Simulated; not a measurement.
BeTe: response to strain

Start from BeTe in the zinc blende structure (space group F-43m, No. 216; a = 5.664 Å). Axes: x, y, z lie along the cube axes.

Strains are applied to the cell and any free atomic positions relax; under biaxial strain the out-of-plane vector relaxes too; under stress the whole cell relaxes.

Levels (PAW): PBE (420 eV, spin-orbit coupling left out); PBEsol (420 eV, scalar-relativistic without spin-orbit coupling).

The base cell above is that of PBE; each level relaxes its own structures.

| case | shift of the gap caused by the change, PBE | shift of the gap caused by the change, PBEsol |
|---|---|---|
| biaxial strain +1.02 %, plane normal [001], relaxed out of plane | -0.11 eV | -0.12 eV |
| biaxial strain +4.51 %, plane normal [001], relaxed out of plane | -0.41 eV | -0.44 eV |
| biaxial strain −0.90 %, plane normal [111], relaxed out of plane | -0.07 eV | -0.08 eV |
| biaxial strain +0.55 %, plane normal [111], relaxed out of plane | -0.02 eV | -0.02 eV |
| uniaxial strain ε_yy = +5.81 % | -0.09 eV | -0.09 eV |
| uniaxial stress, 1 GPa tension along x | -0.05 eV | -0.05 eV |
| uniaxial stress, 1 GPa compression along x | -0.15 eV | -0.15 eV |
| uniaxial stress, 8 GPa tension along z | -0.34 eV | -0.35 eV |
| tensor shear ε_xy = +0.47 % | -0.04 eV | -0.04 eV |
| strain tensor (xx, yy, zz, yz, xz, xy) = (+0.04, +0.55, −1.71, +0.38, −0.39, +0.12) % | -0.20 eV | -0.21 eV |
| strain tensor (xx, yy, zz, yz, xz, xy) = (−1.33, −0.99, −0.34, +0.82, +0.27, +1.22) % | -0.24 eV | -0.25 eV |
| tensor shear ε_yz = −3.44 % | -0.50 eV | -0.53 eV |

The two levels differ by at most about 0.03 eV. They put the cases in the same order.

Spin-orbit coupling, missing from the scalar runs, can matter with Te. Semilocal Kohn–Sham gaps tend to fall short of experiment. Beyond what the load breaks, stability against distortions was not tested.
